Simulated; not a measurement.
Input for (PbTe)3/(SnTe)17 rock salt (001) superlattice on PbTe:

Input:
```yaml
crystal:
  lattice:
    - [4.645287984, 0.0, 0.0]
    - [0.0, 4.645287984, 0.0]
    - [0.0, 0.0, 63.51660845]
  atoms:
    - { symbol: Pb, position: [0.0, 0.0, 0.0] }
    - { symbol: Te, position: [0.5, 0.5, 0.0] }
    - { symbol: Pb, position: [0.5, 0.5, 0.0517085] }
    - { symbol: Te, position: [0.0, 0.0, 0.0517085] }
    - { symbol: Pb, position: [0.0, 0.0, 0.103417] }
    - { symbol: Te, position: [0.5, 0.5, 0.103417] }
    - { symbol: Sn, position: [0.5, 0.5, 0.1541205] }
    - { symbol: Te, position: [0.0, 0.0, 0.1541205] }
    - { symbol: Sn, position: [0.0, 0.0, 0.203819] }
    - { symbol: Te, position: [0.5, 0.5, 0.203819] }
    - { symbol: Sn, position: [0.5, 0.5, 0.2535175] }
    - { symbol: Te, position: [0.0, 0.0, 0.2535175] }
    - { symbol: Sn, position: [0.0, 0.0, 0.303216] }
    - { symbol: Te, position: [0.5, 0.5, 0.303216] }
    - { symbol: Sn, position: [0.5, 0.5, 0.3529145] }
    - { symbol: Te, position: [0.0, 0.0, 0.3529145] }
    - { symbol: Sn, position: [0.0, 0.0, 0.402613] }
    - { symbol: Te, position: [0.5, 0.5, 0.402613] }
    - { symbol: Sn, position: [0.5, 0.5, 0.4523115] }
    - { symbol: Te, position: [0.0, 0.0, 0.4523115] }
    - { symbol: Sn, position: [0.0, 0.0, 0.50201] }
    - { symbol: Te, position: [0.5, 0.5, 0.50201] }
    - { symbol: Sn, position: [0.5, 0.5, 0.5517085] }
    - { symbol: Te, position: [0.0, 0.0, 0.5517085] }
    - { symbol: Sn, position: [0.0, 0.0, 0.601407] }
    - { symbol: Te, position: [0.5, 0.5, 0.601407] }
    - { symbol: Sn, position: [0.5, 0.5, 0.6511055] }
    - { symbol: Te, position: [0.0, 0.0, 0.6511055] }
    - { symbol: Sn, position: [0.0, 0.0, 0.700804] }
    - { symbol: Te, position: [0.5, 0.5, 0.700804] }
    - { symbol: Sn, position: [0.5, 0.5, 0.7505025] }
    - { symbol: Te, position: [0.0, 0.0, 0.7505025] }
    - { symbol: Sn, position: [0.0, 0.0, 0.800201] }
    - { symbol: Te, position: [0.5, 0.5, 0.800201] }
    - { symbol: Sn, position: [0.5, 0.5, 0.8498995] }
    - { symbol: Te, position: [0.0, 0.0, 0.8498995] }
    - { symbol: Sn, position: [0.0, 0.0, 0.899598] }
    - { symbol: Te, position: [0.5, 0.5, 0.899598] }
    - { symbol: Sn, position: [0.5, 0.5, 0.9492965] }
    - { symbol: Te, position: [0.0, 0.0, 0.9492965] }
basis:
  ecutwfc: 420
  ecutrho_ratio: 4
  xc_grid: 2
kpoints:
  mp_grid: { grid: [7, 7, 1] }
hamiltonian:
  xc: pbe
  dispersion: none
  pseudopotentials: { kind: paw }
scf:
  n_extra_bands: 36
  occupations: { method: fermi_dirac, width: 0.01 }
output:
  forces: true
  stress: true
  eigenstates:
    kpoints:
      - [0, 0, 0]
      - [0, 0, 0.5]
      - [0.5, 0.5, 0]
      - [0.5, 0, 0]
      - [0, 0.5, 0]
    e_range: [-4.0, 6.0]
    localisation: true
relax:
  f_tol: 0.02
  max_steps: 60
  cell: { fix: [a, b, angles], stress_tol: 0.08 }
```

These are PBE (plane waves to 420 eV, PAW) values and carry that method's errors. Spin–orbit coupling is left out. Its k-point mesh 7×7×1, Fermi–Dirac width 0.01 eV.

Q: What does the end of the output print (band table and long remarks left out, numbers rounded to eight decimals)?

A: 
```
SCF converged after 8 iterations
Free energy (F): -277741.798573 eV
Harris-Foulkes:  -277741.798573 eV  (|F-HF|=1.75e-10)
Internal energy: -277741.798573 eV  (E = F + TS)
E sigma→0 (E₀):  -277741.798573 eV
Fermi energy:    8.250508 eV
--- Per-component energies (eV) ---
  E_band       = -7641.199145
  E_kinetic    = 7585.931626
  E_local      = -46776.796067  (includes V_loc(G=0)·N_el)
  E_nonlocal   = -5715.877838
  E_hartree    = 27953.871121
  E_xc         = -9648.380332
  E_vxc        = -4099.989738  (∫ρ·V_xc dr)
  E_paw        = -194718.303214  (= ΣΔE_a)
  E_vpaw       = -14542.205398  (= ΣTr[D̂ρ^β])
  E_aug_tail   = -0.003602  (compensation charges beyond the density's cutoff)
  E_ewald      = -56422.240266
  E_smearing   = 0.000000  (= −TS)
  E_closure    = 0.000000  (closes the sum)
  Σ components = -277741.798573   (vs F -277741.798573, Δ=0.00e0)
--- Forces (eV/Å), atoms counted from 1 ---
  atom   1  Pb     0.00000000     0.00000000    -0.00090250
  atom   2  Te     0.00000000     0.00000000    -0.00097619
  atom   3  Pb     0.00000000     0.00000000     0.00000000
  atom   4  Te    0.00000000     0.00000000     0.00000000
  atom   5  Pb     0.00000000     0.00000000     0.00090250
  atom   6  Te     0.00000000     0.00000000     0.00097619
  atom   7  Sn     0.00000000     0.00000000     0.00181295
  atom   8  Te     0.00000000     0.00000000     0.00224006
  atom   9  Sn     0.00000000     0.00000000    -0.00299846
  atom  10  Te     0.00000000     0.00000000    -0.00048800
  atom  11  Sn     0.00000000     0.00000000     0.00071818
  atom  12  Te    0.00000000     0.00000000     0.00284798
  atom  13  Sn     0.00000000     0.00000000    -0.00340280
  atom  14  Te     0.00000000     0.00000000    -0.00271414
  atom  15  Sn     0.00000000     0.00000000    -0.00022250
  atom  16  Te     0.00000000     0.00000000     0.00067492
  atom  17  Sn     0.00000000     0.00000000    -0.00109559
  atom  18  Te     0.00000000     0.00000000    -0.00099470
  atom  19  Sn     0.00000000     0.00000000    -0.00042720
  atom  20  Te     0.00000000     0.00000000    -0.00015808
  atom  21  Sn     0.00000000     0.00000000    -0.00025322
  atom  22  Te     0.00000000     0.00000000    -0.00025863
  atom  23  Sn     0.00000000     0.00000000     0.00000000
  atom  24  Te    0.00000000     0.00000000     0.00000000
  atom  25  Sn     0.00000000     0.00000000     0.00025322
  atom  26  Te     0.00000000     0.00000000     0.00025863
  atom  27  Sn     0.00000000     0.00000000     0.00042720
  atom  28  Te     0.00000000     0.00000000     0.00015808
  atom  29  Sn     0.00000000     0.00000000     0.00109559
  atom  30  Te     0.00000000     0.00000000     0.00099470
  atom  31  Sn     0.00000000     0.00000000     0.00022250
  atom  32  Te     0.00000000     0.00000000    -0.00067492
  atom  33  Sn     0.00000000     0.00000000     0.00340280
  atom  34  Te     0.00000000     0.00000000     0.00271414
  atom  35  Sn     0.00000000     0.00000000    -0.00071818
  atom  36  Te    0.00000000     0.00000000    -0.00284798
  atom  37  Sn     0.00000000     0.00000000     0.00299846
  atom  38  Te     0.00000000     0.00000000     0.00048800
  atom  39  Sn    0.00000000     0.00000000    -0.00181295
  atom  40  Te     0.00000000     0.00000000    -0.00224006
  max |Σ_I F_I| component: 1.30e-18 eV/Å
--- Stress (GPa, compression-positive) ---
       -2.119393       0.000000       0.000000
        0.000000      -2.119393       0.000000
        0.000000       0.000000      -0.053988
  P = ⅓ Tr σ = -1.4309 GPa (-14.309 kbar)
--- Relaxed structure (3 steps of the walk, 3 accepted, 1 SCFs on fresh bases) ---
  F+E_penalty+E_count = -277741.79857252 eV   max|allowed force component| = 3.403e-3 eV/Å   (the final SCF, on the basis selected at the relaxed cell)
  cell:  # Å, volume = 1387.0527 Å³
    - [4.64528798, 0.0, 0.0]
    - [0.0, 4.64528798, 0.0]
    - [0.0, 0.0, 64.27878954]
  atoms:
    - { symbol: Pb, position: [0.0, 0.0, 0.00070343] }
    - { symbol: Te, position: [0.5, 0.5, 0.00030564] }
    - { symbol: Pb, position: [0.5, 0.5, 0.0517085] }
    - { symbol: Te, position: [0.0, 0.0, 0.0517085] }
    - { symbol: Pb, position: [0.0, 0.0, 0.10271357] }
    - { symbol: Te, position: [0.5, 0.5, 0.10311136] }
    - { symbol: Sn, position: [0.5, 0.5, 0.15325320] }
    - { symbol: Te, position: [0.0, 0.0, 0.15362327] }
    - { symbol: Sn, position: [0.0, 0.0, 0.20317108] }
    - { symbol: Te, position: [0.5, 0.5, 0.20304208] }
    - { symbol: Sn, position: [0.5, 0.5, 0.25294441] }
    - { symbol: Te, position: [0.0, 0.0, 0.25300721] }
    - { symbol: Sn, position: [0.0, 0.0, 0.30276545] }
    - { symbol: Te, position: [0.5, 0.5, 0.30275150] }
    - { symbol: Sn, position: [0.5, 0.5, 0.35256055] }
    - { symbol: Te, position: [0.0, 0.0, 0.35256416] }
    - { symbol: Sn, position: [0.0, 0.0, 0.40235155] }
    - { symbol: Te, position: [0.5, 0.5, 0.40235449] }
    - { symbol: Sn, position: [0.5, 0.5, 0.45214123] }
    - { symbol: Te, position: [0.0, 0.0, 0.45213966] }
    - { symbol: Sn, position: [0.0, 0.0, 0.50192449] }
    - { symbol: Te, position: [0.5, 0.5, 0.50192609] }
    - { symbol: Sn, position: [0.5, 0.5, 0.5517085] }
    - { symbol: Te, position: [0.0, 0.0, 0.5517085] }
    - { symbol: Sn, position: [0.0, 0.0, 0.60149251] }
    - { symbol: Te, position: [0.5, 0.5, 0.60149091] }
    - { symbol: Sn, position: [0.5, 0.5, 0.65127577] }
    - { symbol: Te, position: [0.0, 0.0, 0.65127734] }
    - { symbol: Sn, position: [0.0, 0.0, 0.70106545] }
    - { symbol: Te, position: [0.5, 0.5, 0.70106251] }
    - { symbol: Sn, position: [0.5, 0.5, 0.75085645] }
    - { symbol: Te, position: [0.0, 0.0, 0.75085284] }
    - { symbol: Sn, position: [0.0, 0.0, 0.80065155] }
    - { symbol: Te, position: [0.5, 0.5, 0.80066550] }
    - { symbol: Sn, position: [0.5, 0.5, 0.85047259] }
    - { symbol: Te, position: [0.0, 0.0, 0.85040979] }
    - { symbol: Sn, position: [0.0, 0.0, 0.90024592] }
    - { symbol: Te, position: [0.5, 0.5, 0.90037492] }
    - { symbol: Sn, position: [0.5, 0.5, 0.95016380] }
    - { symbol: Te, position: [0.0, 0.0, 0.94979373] }
```

Cost: roughly 27 core-minutes.
